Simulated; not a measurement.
Abridged unnamed-code output:

```
Pseudopotential: Cu, paw, valence charge 19
Pseudopotential: Rh, paw, valence charge 17
Pseudopotential: O, paw, valence charge 6
Crystal: 4 atoms, lattice volume = 46.058 Å³
Basis set: ecut = 420 eV, 883 PW (Γ), exchange–correlation on 80×80×80 points (8 copies of the dense FFT grid, shifted against one another)
Bands: 29, of which v1, the nominal top of the filled ones, is band 24 counted from 1 (23 counted from 0)
Symmetry: 12 space group operations
k-points: 65 of 512
Functional: x = pbe(κ = 0.804, μ = 0.2195149727645171), c = pbe(β = 0.06672455060314922), warm-up for x = pbe(κ = 0.804, μ = 0.2195149727645171) + 0.25 (exact …
SCF iter   1: F=—  HF=-14160.424589 eV  |F-HF|=—  |Δ(HF+E_count)|=         —  Δρ=5.99e-3  dr2=2.45e-2  ethr=1.77e-3  ⟨swp⟩=7.8  Hψ=7923  notcnv=0
SCF iter   2: F=—  HF=-14160.437449 eV  |F-HF|=—  |Δ(HF+E_count)|=   1.29e-2  Δρ=1.48e-2  dr2=1.06e-1  ethr=5.10e-5  ⟨swp⟩=4.7  Hψ=5367  notcnv=0  defer=13
SCF 1 stopped early in 5 iterations: F = -14160.421752 eV  dr2 = 6.83e-5
Crystal: 4 atoms, lattice volume = 46.058 Å³
Functional: x = pbe(κ = 0.804, μ = 0.2195149727645171) + 0.25 (exact − pbe) at short range (hse, ω = 0.20786987370883472 Å⁻¹), c = pbe(β = 0.06672455060314922); HSE06 as pw.x's `hse` composes it (authors' and Libxc's form: `xc: wpbeh`)
SCF iter   1: F=—  HF=-14161.575010 eV  |F-HF|=—  |Δ(HF+E_count)|=         —  Δρ=4.77e-2  dr2=7.71e-1  ethr=1.42e-6  ⟨swp⟩=6.0  Hψ=8873  notcnv=0
SCF iter   2: F=—  HF=-14161.682462 eV  |F-HF|=—  |Δ(HF+E_count)|=   1.07e-1  Δρ=5.60e-2  dr2=1.20e0  ethr=1.42e-6  ⟨swp⟩=5.2  Hψ=8412  notcnv=0
SCF 2 stopped early in 10 iterations: F = -14161.483690 eV  dr2 = 1.08e-5
Crystal: 4 atoms, lattice volume = 46.058 Å³
SCF iter   1: F=—  HF=-14161.483465 eV  |F-HF|=—  |Δ(HF+E_count)|=         —  Δρ=1.81e-4  dr2=9.85e-6  ethr=2.23e-6  ⟨swp⟩=4.0  Hψ=4396  notcnv=0
SCF iter   2: F=—  HF=-14161.483466 eV  |F-HF|=—  |Δ(HF+E_count)|=   8.02e-7  Δρ=7.36e-5  dr2=2.06e-6  ethr=1.44e-8  ⟨swp⟩=4.0  Hψ=5141  notcnv=0
SCF 3 converged in 4 iterations: F = -14161.483468 eV  dr2 = 8.70e-8
Free energy (F): -14161.483468 eV
Internal energy: -14161.483468 eV  (E = F + TS)
E sigma→0 (E₀):  -14161.483468 eV
Fermi energy:    13.014805 eV
```

Task: What was computed, and what are the main results?

Result: CuRhO2, 4 atoms in the cell, with DFT with HSE06, PAW potentials and a 420 eV plane-wave cutoff in the unnamed code, without spin-orbit coupling. The last SCF converged to F = -14161.483468 eV, or -3540.3709 eV per atom. The total energy compares only with runs of the same code, potentials and settings.

Single points use the geometry relaxed with PBEsol. The hybrid gap comes from the SCF mesh plus the semilocal run's edge points and a few special points and is an upper bound. Stability against distortions was not tested. All final runs are without spin polarisation. The cell is CuRhO2 (space group R-3m, No. 166).
